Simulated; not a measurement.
## A computed series for TiSi2: response to strain

The parent structure is TiSi₂ (space group Fddd, No. 70).

```
CELL_PARAMETERS angstrom
      0.00000     4.09012     4.24970
      2.38007     0.00000     4.24970
      2.38007     4.09012     0.00000
ATOMIC_POSITIONS crystal
  Si 0.66373 0.33627 0.66373
  Si 0.33627 0.66373 0.33627
  Si 0.58627 0.91373 0.58627
  Si 0.91373 0.58627 0.91373
  Ti 0.00000 0.00000 0.00000
  Ti 0.25000 0.25000 0.25000
```

Cartesian axes are those of the cell as printed.

Strains are applied to the cell and any free atomic positions relax; under biaxial strain the out-of-plane vector relaxes too.

The values are results of DFT with PBEsol, PAW potentials and a 420 eV plane-wave cutoff, no spin-orbit coupling, earlier PAW set, not measurements.

Candidates:
(a) biaxial strain +1.47 %, plane normal [001], relaxed out of plane
(b) isotropic strain −5.91 %
(c) biaxial strain +2.42 %, plane normal [001], relaxed out of plane

Notes on the quantities. energy relative to the base: free energy F.

Task: Order them by energy relative to the base, lowest first.

Result: (a) biaxial strain +1.47 %, plane normal [001], relaxed out of plane (+6.1 meV/atom), (c) biaxial strain +2.42 %, plane normal [001], relaxed out of plane (+16 meV/atom), (b) isotropic strain −5.91 % (+0.255 eV/atom)

Without a gap, meshes like the base's 13×13×13 leave anisotropic stresses uncertain by several tenths of a GPa, and small strain energies with them. Stability against distortions was not tested. The final runs are not spin-polarised.
